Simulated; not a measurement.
# GaSb: isotropic strain +2.00 %

Take GaSb in the zinc blende structure (space group F-43m, No. 216; a = 6.213 Å) as the base.

One thing is altered: an isotropic linear strain of +2.00 %, atoms relaxed at fixed cell.

All numbers come from DFT with PBE, PAW potentials and a 420 eV plane-wave cutoff, without spin-orbit coupling. Settings: 13×13×13 k-points, 0.05 eV Fermi–Dirac smearing.

- Volume per atom: 31.82 Å³ (base 29.99 Å³)
- Space group: F-43m (No. 216) (base F-43m (No. 216))
- Shortest interatomic distance: 2.744 Å (base 2.690 Å)
- Energy relative to the base (free energy F): +14 meV/atom
- Pressure: -2.3 GPa (base 0.0 GPa)
- Band gap: zero (base zero)

Final structure:

```yaml
crystal:
  lattice:
    - [0.00000, 3.16885, 3.16885]
    - [3.16885, 0.00000, 3.16885]
    - [3.16885, 3.16885, 0.00000]
  atoms:
    - { symbol: Ga, position: [0.00000, 0.00000, 0.00000] }
    - { symbol: Sb, position: [0.25000, 0.25000, 0.25000] }
```

Cost of the whole job for the changed cell (relaxation, final SCF and bands): very roughly 15 core-seconds.

With Sb present, leaving out spin-orbit coupling can change the band edges. Whether these cells are dynamically stable was not tested. The final runs are not spin-polarised. The zero or small gap of GaSb can change with the level of theory.
